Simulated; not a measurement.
Start from InAs in the zinc blende structure (space group F-43m, No. 216; a = 6.109 Å).

The other end (x = 1) is InSb in the zinc blende structure (space group F-43m, No. 216): 35.22 Å³/atom, gap zero.

Level of theory: plane-wave PAW DFT at the r2SCAN level (unnamed code 500 eV), no spin-orbit coupling.

One thing is altered: a fraction x = 0.75 of the As sites is given to Sb, ordered in a cell of 8 atoms (starting symmetry Pmm2) and fully relaxed.

Tabulated Pauling electronegativity and covalent radius: As 2.18, 1.19 Å; Sb 2.05, 1.39 Å.

Starting cell:

```
CELL_PARAMETERS angstrom
      0.00000    -3.22498    -3.22498
     -6.44995     0.00000     0.00000
      0.00000     6.44995    -6.44995
ATOMIC_POSITIONS crystal
  As 0.50000 0.25000 0.00000
  Sb 0.00000 0.75000 0.75000
  Sb 0.50000 0.25000 0.50000
  Sb 0.00000 0.75000 0.25000
  In 0.00000 0.00000 0.00000
  In 0.50000 0.50000 0.75000
  In 0.00000 0.00000 0.50000
  In 0.50000 0.50000 0.25000
```

Task: Estimate the effect on the mean first-shell distances and mixing energy.

Result: The mean first-shell distances amounts to As–In 2.685 Å (end compound 2.645 Å), Sb–In 2.828 Å (end compound 2.839 Å); the mixing energy amounts to +0.01 eV/atom (to 0.01 eV only: unlike meshes or grids).

Each cell is one ordered arrangement of few atoms, which overstates ordering effects compared with a random alloy. With Sb present, leaving out spin-orbit coupling can change the band edges. Whether these cells are dynamically stable was not tested. All final runs are without spin polarisation. Gaps under 0.05 eV, about the width of the smearing, are given as zero. A zero or small gap of In4Sb3As, InAs and InSb can be the functional's error rather than a property of the material.
